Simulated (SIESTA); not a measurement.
A user runs SIESTA on TiV₄CoO₁₂ (C2, 18 atoms in the cell) and asks whether the run is sound. The aim is a self-consistent single point with DFT, LDA PW92+U, numerical atomic orbitals DZP, PseudoDojo LDA standard norm-conserving potentials (rewritten from UPF to PSML).

Cell that was meant: a = 6.8267 Å, b = 6.8267 Å, c = 5.7485 Å, α = 104.86°, β = 104.86°, γ = 84.40°.

Part of the input:

```
XC.authors                   PW92
PAO.BasisSize                DZP
PAO.EnergyShift              0.01 Ry
MeshCutoff                   30 Ry
%block kgrid.MonkhorstPack
    3   0   0  0.5
    0   3   0  0.5
```

Output, abridged:

```
reinit: Reading from file input.fdf

reinit: System Name: TiV4CoO12
reinit: System Label: TiV4CoO12

NOTE on units for spin output:
   [... lines left out ...]
Initializing Density Matrix...

Attempting to read DM from file... Failed...
DM filled with atomic data (user-defined):

InitMesh: MESH = 24 x 24 x 18 = 10368
InitMesh: Mesh cutoff (required, used) =    30.000    30.790 Ry
hubbard_term: recalculating local occupations    1
hubbard_term: maximum change in local occup.    0.931058
hubbard_term: recalculating Hamiltonian

stepf: Fermi-Dirac step function
hubbard_term: recalculating local occupations    1
hubbard_term: maximum change in local occup.    0.916709
hubbard_term: recalculating Hamiltonian
        iscf     Eharris(eV)        E_KS(eV)     FreeEng(eV)     dDmax    Ef(eV) dHmax(eV)
   scf:    1   -19279.288822   -19275.340197   -19275.495832  1.030433 -8.529525 58.629952
     spin moment: {S} , |S| = {        0.0        0.0    1.10183 }     1.10183
   scf:    2   -19319.684949   -19305.813748   -19305.921090  0.267800 -7.879806 45.015167
     spin moment: {S} , |S| = {        0.0        0.0    0.95571 }     0.95571
   scf:    3   -19313.636276   -19330.350298   -19330.469711  1.161012 -7.332532 11.450408
   [... lines left out ...]
hubbard_term: recalculating local occupations   41
hubbard_term: maximum change in local occup.    0.000544
   scf:   72   -19345.411325   -19345.411325   -19345.488162  0.000012 -7.130755  0.000301
     spin moment: {S} , |S| = {        0.0        0.0    4.99766 }     4.99766
hubbard_term: recalculating local occupations   42
hubbard_term: maximum change in local occup.    0.000548
   scf:   73   -19345.411325   -19345.411325   -19345.488162  0.000008 -7.130751  0.000274
     spin moment: {S} , |S| = {        0.0        0.0    4.99766 }     4.99766
SCF Convergence by DM+H criterion
max |DM_out - DM_in|         :     0.0000079178
max |H_out - H_in|      (eV) :     0.0002736801
DFT+U population converged by dTol_pop criteria:
max |pop(DFT+U)_i - pop(DFT+U)_j|:     0.0005479701
SCF cycle converged after 73 iterations

Using DM_out to compute the final energy and forces
hubbard_term: recalculating local occupations   43
hubbard_term: maximum change in local occup.    0.000548
hubbard_term: recalculating Hamiltonian and forces

siesta: E_KS(eV) =           -19345.4112

siesta: E_KS - E_eggbox =    -19345.4112

siesta: Atomic forces (eV/Ang):
     1   -0.000000   -9.922864   -0.000000
     2    3.474573  -89.072288   96.861317
     3   -3.474570  -89.072284  -96.861317
   [... 15 lines left out ...]
   [... lines left out ...]
siesta: FreeEng =    -19345.488012
siesta: Cell volume =        250.130088 Ang**3
siesta:        3923.64072329        520.20677185  kBar
   [... lines left out ...]
    12    -0.621534    6.621534    0.113210  O
    13    -0.437715    6.437715    0.715833  O
    14    -0.437715    6.437715    0.715833  O
    15    -0.415072    6.415072    0.652249  O
    16    -0.415072    6.415072    0.652249  O
    17    -0.429248    6.429248    0.319985  O
    18    -0.429248    6.429248    0.319985  O
 Total    -0.000000                4.997655
```

Q: Is anything amiss in this input, and did it matter?

A: The run is not sound. The fault is a real-space mesh far too coarse for these potentials and orbitals. The error of such a mesh does not cancel at this setting. To fix it, restore the mesh cutoff and check convergence. The run converged in 73 iterations without an error; against the sound input the free energy goes down by 9.20 eV/atom, the pressure goes from -10.62 to 392.4 GPa, the largest force goes from 0.577 to 264.8 eV/Å, no clean gap remains on the mesh (levels overlap or are partly filled), against 0.54 eV before and the size of the net moment stays at 0.28 μB/atom. That agreement is misleading: the moment on Co falls from 2.71 to 0.70 μB, and most of the net moment now sits on oxygen.

The sound input it was made from differs as follows (other fixes are possible):
```diff
-MeshCutoff                   30 Ry
+MeshCutoff                   350 Ry
```

With that input, the run converged in 79 iterations: free energy E − TS -19179.8819 eV; top of the valence band (on the code's own zero) -5.93 eV; gap on the k-point mesh 0.54 eV; pressure -10.62 GPa; largest force (vector length) 0.577 eV/Å (DFT, LDA PW92+U, numerical atomic orbitals DZP, PseudoDojo LDA standard norm-conserving potentials (rewritten from UPF to PSML)).

On the sound input: the starting cell comes from a database of computed structures (which also holds hypothetical and non-ambient phases and stackings), without a prior relaxation at this level. The magnetic order is the one reached from the typed start; others were not searched systematically. With U or open f shells several self-consistent states can exist. Values carry the incompleteness of an atom-centred basis. With a pressure of about -11 GPa the cell is away from its equilibrium volume at this level. The shifted mesh does not hold Γ, so a gap read on it misses any band edge there.
